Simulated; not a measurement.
Consider the following.

End structure of a thin layer of composition WSe2 (3 atoms a cell, 3.4 Å from the lowest to the highest atom), built from the crystal WSe2 of space group 194, at the in-plane lattice given:

```
CELL_PARAMETERS angstrom
      3.28200     0.00000     0.00000
     -1.64100     2.84230     0.00000
      0.00000     0.00000    20.50000
ATOMIC_POSITIONS crystal
  W  0.00000 0.00000 0.47171
  Se 0.66667 0.33333 0.55394
  Se 0.66667 0.33333 0.38948
```

Model: 3-atom slab, 9x9x1 mesh, Fermi-Dirac 0.025 eV, dipole correction, all atoms relaxed; start symmetry kept, larger cells not searched; no spin, no spin-orbit, no U.

### Question
Predict the gap of the slab on its k-mesh from the program with PBE with D3(BJ) dispersion.

### Answer
1.69 eV

### Question
Estimate the highest filled level below the top vacuum level that PBE with D3(BJ) dispersion returns for this input.

### Answer
5.05 eV
